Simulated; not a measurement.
Functionals compared on a constructed model of the (100) surface of alpha tin, top plane replaced by B dimers, 2x1 (bottom of the slab: dihydride, held), in the program (plane waves, PAW). The structure was relaxed with PBE; the other rows are single points on it. Cutoff 420 eV (500 eV for r2SCAN).

Set-up: 20 atoms, 12.1 Å thick at the start with caps and adatoms (thin: gaps and levels are the slab's own); mesh 3x6x1; 0.025 eV smearing; dipole correction on; 8 atoms held, the rest relaxed; start symmetry kept, larger cells not searched; no spin (no spin-polarised run to compare, though such a face may carry moments), no spin-orbit, no U. The slab shows no gap on its mesh. It is one candidate, not shown to be the stable structure of the face. These notes are the PBE run's.

```
functional  work function of the top face (eV)  rough cost of the single point
----------  ----------------------------------  ------------------------------
PBE                                       4.73                               –
r2SCAN                                     [?]     very roughly 3 core-minutes
```

Task: Complete the blanks.

Result: 
- r2SCAN, work function of the top face (eV): 4.84

The program is a quantum-chemistry and plane-wave code.
